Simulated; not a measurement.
**Response to strain in Si**

The reference is Si in the diamond structure (space group Fd-3m, No. 227).

```
CELL_PARAMETERS angstrom
      0.00000     2.71688     2.71688
      2.71688     0.00000     2.71688
      2.71688     2.71688     0.00000
ATOMIC_POSITIONS crystal
  Si 0.00000 0.00000 0.00000
  Si 0.25000 0.25000 0.25000
```

Cartesian axes are those of the cell as printed.

Strains are applied to the cell and any free atomic positions relax; under biaxial strain the out-of-plane vector relaxes too.

Method: PBEsol, without spin-orbit coupling.

### Question
Only one of these has no band gap. Which?
A) biaxial strain +2.00 %, plane normal [001], relaxed out of plane
B) biaxial strain +1.00 %, plane normal [001], relaxed out of plane
C) biaxial strain +1.50 %, plane normal [001], relaxed out of plane
D) biaxial strain +3.00 %, plane normal [001], relaxed out of plane

### Answer
D, biaxial strain +3.00 %, plane normal [001], relaxed out of plane. Computed: biaxial strain +1.00 %, plane normal [001], relaxed out of plane: 0.30 eV; biaxial strain +2.00 %, plane normal [001], relaxed out of plane: 0.14 eV; biaxial strain +1.50 %, plane normal [001], relaxed out of plane: 0.22 eV; biaxial strain +3.00 %, plane normal [001], relaxed out of plane: zero

The mesh was chosen for an insulator and is coarse for the gapless case. Whether these cells are dynamically stable was not tested. The zero or small gap of Si under biaxial strain +2.00 %, plane normal [001], relaxed out of plane, Si under biaxial strain +1.50 %, plane normal [001], relaxed out of plane and Si under biaxial strain +3.00 %, plane normal [001], relaxed out of plane can change with the level of theory.
